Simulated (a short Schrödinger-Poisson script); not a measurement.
## Gated Al0.25Ga0.75N/GaN polarisation-induced gas

System: gated Al0.25Ga0.75N/GaN polarisation-induced gas, at 300 K.

```
layer       material  thickness (nm)  Na (cm⁻³)
-----  -------------  --------------  ---------
1      Al0.25Ga0.75N              10          -
2                GaN            6000       8e14
```

The device is made up for the run: typed textbook-type constants, with dimensions and the other settings drawn at random. Al0.25Ga0.75N: permittivity 9.35, conduction-band edge (eV) 0.336, gap (eV) 3.91, electron mass (mₑ) 0.23, Nv at 300 K (cm⁻³) 4.6e19. GaN: permittivity 9.5, conduction-band edge (eV) 0, gap (eV) 3.43, Nv at 300 K (cm⁻³) 4.6e19.

Channel valleys (confinement mass, in-plane density-of-states mass, number): Γ 0.2, 0.2, 1. At the gate the conduction-band edge of layer 1 lies 1.17 eV − eVg above the Fermi level of the channel; the field vanishes at the back. Sheet of polarisation charge: +1.2e13 e/cm² at 10 nm from the gate. The barrier under the gate holds no holes. Gaps are held at their typed values at every temperature. Mesh 0.08 nm at interfaces.

From a short Schrödinger-Poisson script (our own, NumPy): 1D Poisson equation in equilibrium, electrons quantum, Hartree (BenDaniel-Duke, 40 states a valley, the channel's in-plane mass for all, wave functions free to enter the barrier), parabolic valleys, classical holes, full ionisation, no traps, pinning or gate leakage.

| Vg (V) | electrons (cm⁻²) | in the channel layer | C (μF/cm²) | Γ E0 (meV) | Γ E1 (meV) |
|---|---|---|---|---|---|
| 0.5 | 8.58e12 | 7.82e12 | 0.760 | -87.9 | 19.6 |
| 0.2 | 7.17e12 | 6.67e12 | 0.747 | -72.5 | 25.5 |
| -0.1 | 5.79e12 | 5.48e12 | 0.734 | -56.6 | 31.5 |
| -0.4 | 4.43e12 | 4.25e12 | 0.718 | -39.8 | 37.9 |
| -0.7 | 3.10e12 | 3.02e12 | 0.696 | -21.1 | 45.3 |
| -1 | 1.83e12 | 1.80e12 | 0.658 | 1.6 | 55.4 |
| -1.3 | 6.72e11 | 6.67e11 | 0.561 | 37.3 | 75.1 |
| -1.6 | 6.08e9 | 6.06e9 | 0.0393 | 169.7 | 190.9 |

Gate voltages with under 1e6 electrons/cm² are left out.

Subbands count from the Fermi level.
